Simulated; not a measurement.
Take CsSnBr3 in the cubic perovskite structure (space group Pm-3m, No. 221; a = 5.896 Å) as the base. Axes: x, y, z lie along the cube axes.

The values are results of plane-wave PAW DFT at the PBE level (unnamed code 420 eV), no SOC, earlier PAW set, not measurements.

One thing is altered: the cell is compressed by 1.06 % along x with no lateral relaxation; the atoms relax in the strained cell.

Problem. Predict the stress tensor and what it implies for the stiffness.

Solution. Stress of the strained cell less that of the base (GPa, compression positive):
```
   0.49    0.00    0.00
   0.00    0.08    0.00
   0.00    0.00    0.08
```

Then −Δσ_ii/ε with ε = -0.0106 gives relaxed-ion elastic constants: C11 ≈ 46 GPa.

Stability against distortions was not tested. Many cubic perovskites are stable only at high temperature; tilts and polar distortions were not tested.
